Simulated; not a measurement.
Input for (ZnS)9/(CdS)1 wurtzite (10-10) superlattice on ZnS (ZnS held in this type, which need not be the stable form):

Input:
```yaml
crystal:
  lattice:
    - [3.845155522, 0.0, 0.0]
    - [0.0, 6.305675145, 0.0]
    - [0.0, 0.0, 33.905395625]
  atoms:
    - { symbol: Zn, position: [0.0, 0.002217563, 0.001242599] }
    - { symbol: S, position: [0.0, 0.374286563, 0.001613632] }
    - { symbol: Zn, position: [0.5, 0.500811548, 0.03405957] }
    - { symbol: S, position: [0.5, 0.874483914, 0.033634029] }
    - { symbol: Zn, position: [0.5, -0.000499987, 0.099157325] }
    - { symbol: S, position: [0.5, 0.374100748, 0.099418134] }
    - { symbol: Zn, position: [0.0, 0.49965703, 0.132108751] }
    - { symbol: S, position: [0.0, 0.874130944, 0.131944462] }
    - { symbol: Zn, position: [0.0, -0.00044345, 0.197437207] }
    - { symbol: S, position: [0.0, 0.374051289, 0.19755259] }
    - { symbol: Zn, position: [0.5, 0.499588229, 0.230265643] }
    - { symbol: S, position: [0.5, 0.874076908, 0.230187761] }
    - { symbol: Zn, position: [0.5, -0.000459057, 0.295667677] }
    - { symbol: S, position: [0.5, 0.374045325, 0.295725897] }
    - { symbol: Zn, position: [0.0, 0.499556262, 0.328455839] }
    - { symbol: S, position: [0.0, 0.874055483, 0.328411796] }
    - { symbol: Zn, position: [0.0, -0.000457306, 0.393884373] }
    - { symbol: S, position: [0.0, 0.37404618, 0.393923057] }
    - { symbol: Zn, position: [0.5, 0.499542694, 0.426661037] }
    - { symbol: S, position: [0.5, 0.87404618, 0.426622353] }
    - { symbol: Zn, position: [0.5, -0.000443738, 0.492089571] }
    - { symbol: S, position: [0.5, 0.374055483, 0.492133614] }
    - { symbol: Zn, position: [0.0, 0.499540943, 0.524877733] }
    - { symbol: S, position: [0.0, 0.874045325, 0.524819513] }
    - { symbol: Zn, position: [0.0, -0.000411771, 0.590279767] }
    - { symbol: S, position: [0.0, 0.374076908, 0.590357649] }
    - { symbol: Zn, position: [0.5, 0.49955655, 0.623108203] }
    - { symbol: S, position: [0.5, 0.874051289, 0.62299282] }
    - { symbol: Zn, position: [0.5, -0.00034297, 0.688436659] }
    - { symbol: S, position: [0.5, 0.374130944, 0.688600948] }
    - { symbol: Zn, position: [0.0, 0.499500013, 0.721388085] }
    - { symbol: S, position: [0.0, 0.874100748, 0.721127276] }
    - { symbol: Zn, position: [0.0, 0.000811548, 0.78648584] }
    - { symbol: S, position: [0.0, 0.374483914, 0.786911381] }
    - { symbol: Zn, position: [0.5, 0.502217563, 0.819302811] }
    - { symbol: S, position: [0.5, 0.874286563, 0.818931778] }
    - { symbol: Cd, position: [0.5, -0.003295134, 0.890476794] }
    - { symbol: S, position: [0.5, 0.396046948, 0.88556249] }
    - { symbol: Cd, position: [0.0, 0.496704866, 0.930068616] }
    - { symbol: S, position: [0.0, 0.896046948, 0.93498292] }
basis:
  ecutwfc: 500
  ecutrho_ratio: 4
  xc_grid: 4
kpoints:
  mp_grid: { grid: [6, 4, 1] }
hamiltonian:
  xc: r2scan
  dispersion: none
  pseudopotentials: { kind: paw }
scf:
  n_extra_bands: 25
  occupations: { method: fermi_dirac, width: 0.01 }
  convergence: { dr2_threshold: 0.000000001 }
output:
  eigenstates:
    kpoints:
      - [0, 0, 0]
      - [0, 0, 0.5]
      - [0.5, 0.5, 0]
      - [0.5, 0, 0]
      - [0, 0.5, 0]
    e_range: [-4, 6]
    localisation: true
  eigenvalues: true
```

Calculation: r2SCAN (plane waves to 500 eV, PAW). Spin–orbit coupling is left out. Its k-point mesh 6×4×1, Fermi–Dirac width 0.01 eV.

### Question
What does the end of the output print (band table and long remarks left out, numbers rounded to eight decimals)?

### Answer
```
SCF converged after 12 iterations
Free energy (F): -94552.860285 eV
Harris-Foulkes:  -94552.860285 eV  (|F-HF|=3.06e-10)
Internal energy: -94552.860285 eV  (E = F + TS)
E sigma→0 (E₀):  -94552.860285 eV
Fermi energy:    6.756059 eV
--- Per-component energies (eV) ---
  E_band       = -1176.420348
  E_kinetic    = 5487.980105
  E_local      = -46730.093790  (includes V_loc(G=0)·N_el)
  E_nonlocal   = 11770.975362
  E_hartree    = 20046.522988
  E_xc         = -4396.697001
  E_vxc        = -3337.991185  (∫ρ·V_xc dr)
  E_paw        = -53717.854841  (= ΣΔE_a)
  E_vpaw       = -8635.206407  (= ΣTr[D̂ρ^β])
  E_aug_tail   = -0.001135  (compensation charges beyond the density's cutoff)
  E_vtau       = 174.871584  (kinetic-family band-sum trace: ∫τ·v_τ [+ j·A + Jᵃ·Aᵃ] dr)
  E_ewald      = -27007.079960
  E_core_change = -6.612014  (= ΣΔE_core)
  E_smearing   = 0.000000  (= −TS)
  E_closure    = 0.000000  (closes the sum)
  Σ components = -94552.860285   (vs F -94552.860285, Δ=0.00e0)
```

Cost: about 12 core-minutes (a rough figure).
